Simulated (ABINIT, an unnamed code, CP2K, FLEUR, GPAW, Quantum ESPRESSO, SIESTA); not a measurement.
**NaSbF6 (Fm-3m, 8 atoms in the cell) computed with different codes at matched settings**

Self-consistent single point, at a second geometry (lattice scaled by 0.98). First geometry:

```xyz
8
Lattice="0.0000 4.1077 4.1077 4.1077 0.0000 4.1077 4.1077 4.1077 0.0000" Properties=species:S:1:pos:R:3 pbc="T T T"
Na     4.1077     4.1077     4.1077
Sb     0.0000     0.0000     0.0000
F      4.1077     4.1077     6.3364
F      4.1077     4.1077     1.8790
F      6.3364     4.1077     4.1077
F      1.8790     4.1077     4.1077
F      4.1077     6.3364     4.1077
F      4.1077     1.8790     4.1077
```

Shared settings, as the unnamed code writes them: kpoints.mp_grid.grid = 5 5 5; scf.occupations.method = fermi_dirac; scf.occupations.width = 0.01 eV. Potentials and cutoffs stand in the table.

| code | model | ΔF from the first geometry (meV/atom) | pressure (GPa) | largest force (eV/Å) | gap on the mesh (eV) | cutoff |
|---|---|---|---|---|---|---|
| Quantum ESPRESSO | LDA (PZ), GBRV 1.5 ultrasoft (LDA) pseudopotentials | 28.8 | 7.42 | 1.568 | 5.860 | 40 Ry |
| unnamed code | LDA (PW92), default PAW files made with PBE | 20.5 | 5.57 | 1.317 | 5.930 | 420 eV |
| GPAW | LDA (Perdew-Wang 92), GPAW PAW datasets LDA (gpaw-data 1.0.1) | 10.2 | – | 0.846 | 5.910 | 950 eV |
| SIESTA | LDA PW92, numerical atomic orbitals TZP, PseudoDojo LDA standard norm-conserving potentials (rewritten from UPF to PSML) | 20.4 | 6.62 | 2.010 | 5.518 | grid 400 Ry |
| FLEUR | LDA (Vosko-Wilk-Nusair), all-electron FLAPW (FLEUR), scalar-relativistic valence | 14.6 | – | 0.996 | 5.955 | Kmax 4.8 1/bohr |
| ABINIT | LDA (PW92), PAW (JTH v2.0 LDA PAW) | 13.9 | 4.26 | 0.979 | 5.883 | 30 Ha |
| CP2K | LDA (Pade form), GPW, DZVP-MOLOPT-SR-GTH basis, GTH-PADE potentials (GTH_POTENTIALS) | 37.5 | 9.06 | 1.943 | 5.690 | grid 950 Ry |

For ABINIT (by 0.5 GPa) the energy change implies a higher mean pressure, against the two pressures, than for the other programs: a sign of finite-basis (Pulay) stress.

A dash marks a value that a program does not give, or that is left out as unsure.

Gaps are read on the mesh.

On the unnamed code's run: spin-orbit coupling is off.

The spread over the programs that give each value: ΔF from the first geometry within 27.3 meV/atom; pressure within 4.80 GPa; largest force within 1.164 eV/Å; gap on the mesh within 0.437 eV.

SIESTA and CP2K use small atom-centred bases, whose incompleteness enters pressures, forces and empty levels differently from a plane-wave cutoff. FLEUR treats all electrons, but the usual bases taken here (sphere radii, linearisation, local orbitals, empty states) were not tested for convergence, so the values are no reference for the others. The unnamed code's pressure is given at a fixed set of plane waves, as the other plane-wave codes print theirs; with its correction for the finite basis it is 6.38 GPa (the shift of 0.81 GPa shows how far the cutoff is from converged). The pressure of GPAW is left out: its cutoff lies under the one at which its stress was checked. The same LDA comes in different parametrisations, which differ slightly. In the gap, SIESTA (by 0.379) and CP2K (by 0.207) lie more than 0.12 eV from the median of the plane-wave programs.

The starting cell comes from a database of computed structures (which also holds hypothetical and non-ambient phases and stackings), without a prior relaxation at this level. Its lattice was rescaled by a random factor within 2.5 % of one. For this run, on top of that: lattice scaled by 0.98.

Keys are those of the unnamed code.
